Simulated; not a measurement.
The parent structure is ZnS in the zinc blende structure (space group F-43m, No. 216; a = 5.4434 Å). Axes: x, y, z lie along the cube axes.

The change: the cell is stretched by 0.57 % along z with no lateral relaxation; the atoms relax in the strained cell.

Levels (PAW): PBE (420 eV, scalar-relativistic without spin-orbit coupling); r2SCAN (500 eV, scalar-relativistic without spin-orbit coupling); HSE06 (420 eV, no SOC); PBE+SOC (420 eV, spin-orbit coupling included).

One geometry, relaxed with PBE, under each level:

The valence-band top lists the three highest levels at Γ (Kramers pairs under SOC), from the VBM.

| level | band gap | lowest conduction level above the VBM at special points | valence-band top at Γ | electron mass | pressure |
|---|---|---|---|---|---|
| PBE | 1.98 eV | Γ 1.98 eV; N 3.24 eV; X 3.45 eV; M 3.48 eV | 0.00, 0.00, -0.02 eV | 0.17 mₑ (at Γ) | -0.39 GPa |
| r2SCAN | 2.53 eV | Γ 2.53 eV; N 3.74 eV; X 3.77 eV; M 3.80 eV | – | 0.19 mₑ (at Γ) | -2.60 GPa |
| HSE06 | 3.20 eV | Γ 3.20 eV; N 4.49 eV; X 4.42 eV | – | – | – |
| PBE+SOC | 1.96 eV | Γ 1.96 eV; N 3.22 eV; X 3.43 eV; M 3.46 eV | 0.00, -0.01, -0.07 eV | 0.17 mₑ (at Γ) | -0.40 GPa |

Single points use the geometry relaxed with PBE. Their cutoffs differ, which shifts pressures a little. Differences between runs with and without spin-orbit coupling are approximate. Masses are band curvatures over ±0.01 Å⁻¹ around the edge. Stability against distortions was not tested. k-point labels follow each cell's own Brillouin zone.
